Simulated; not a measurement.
Strongest site found for several adsorbates on fcc Cu (111).

All values below come from PBE (plane waves to 420 eV, PAW).

Counted are starts at which the adsorbate stayed whole and on top. Thin slabs; no dispersion, zero-point or thermal terms; negative values mean more stable than the clean slab and the listed reference, and a positive one doesn't mean that the adsorbate is unbound.

```json
[
 {"adsorbate, area an adsorbate": "CF2, 23 Å²", "reference": "CF4(g) − F2(g)", "bonded to": "2 Cu", "E_ads (eV)": "[?]", "shortest bond to the host (Å)": "[?]"},
 {"adsorbate, area an adsorbate": "Si, 23 Å²", "reference": "bulk silicon, per atom", "bonded to": "3 Cu", "E_ads (eV)": "0.70", "shortest bond to the host (Å)": "[?]"},
 {"adsorbate, area an adsorbate": "Cl, 51 Å²", "reference": "½ Cl2(g)", "bonded to": "3 Cu", "E_ads (eV)": "-1.76", "shortest bond to the host (Å)": "2.40"},
 {"adsorbate, area an adsorbate": "F, 51 Å²", "reference": "½ F2(g)", "bonded to": "3 Cu", "E_ads (eV)": "-2.74", "shortest bond to the host (Å)": "2.10"},
 {"adsorbate, area an adsorbate": "H, 51 Å²", "reference": "½ H2(g)", "bonded to": "3 Cu", "E_ads (eV)": "-0.16", "shortest bond to the host (Å)": "[?]"},
 {"adsorbate, area an adsorbate": "Sn, 51 Å²", "reference": "bulk beta tin, per atom", "bonded to": "3 Cu", "E_ads (eV)": "-0.09", "shortest bond to the host (Å)": "2.61"},
 {"adsorbate, area an adsorbate": "N, 51 Å²", "reference": "½ N2(g)", "bonded to": "3 Cu", "E_ads (eV)": "1.57", "shortest bond to the host (Å)": "1.84"},
 {"adsorbate, area an adsorbate": "S, 51 Å²", "reference": "⅛ S8(g)", "bonded to": "3 Cu", "E_ads (eV)": "[?]", "shortest bond to the host (Å)": "2.22"},
 {"adsorbate, area an adsorbate": "I, 23 Å²", "reference": "½ I2(g)", "bonded to": "3 Cu", "E_ads (eV)": "-1.49", "shortest bond to the host (Å)": "2.69"}
]
```

Problem. Some entries are withheld; supply them.

Solution. 
- CF2, 23 Å², E_ads (eV): 6.34
- CF2, 23 Å², shortest bond to the host (Å): 2.02
- Si, 23 Å², shortest bond to the host (Å): 2.30
- H, 51 Å², shortest bond to the host (Å): 1.75
- S, 51 Å², E_ads (eV): -1.23
